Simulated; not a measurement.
Take NaNbO₃ in the cubic perovskite structure (space group Pm-3m, No. 221; a = 3.948 Å; a model cell) as the base. Axes: x, y, z lie along the cube axes.

Method: r2SCAN, PAW, cutoff 500 eV, without spin-orbit coupling.

Strains are applied to the cell and any free atomic positions relax.

One change was made to it. Results:

The band gap grows by 0.08 eV, from 2.09 eV to 2.17 eV; the pressure goes from zero to 6.82 GPa; the smallest direct gap goes up by 0.065 eV to 2.95 eV.

Problem. What was done to the base?
A. uniaxial strain ε_zz = −2.16 %
B. tensor shear ε_xz = +0.69 %
C. isotropic strain −1.06 %

Solution. C, isotropic strain −1.06 %. For comparison, the band gap in the other runs: tensor shear ε_xz = +0.69 % gives 2.07 eV; uniaxial strain ε_zz = −2.16 % gives 2.11 eV.

Stability against distortions was not tested. Many cubic perovskites are stable only at high temperature; tilts and polar distortions were not tested.
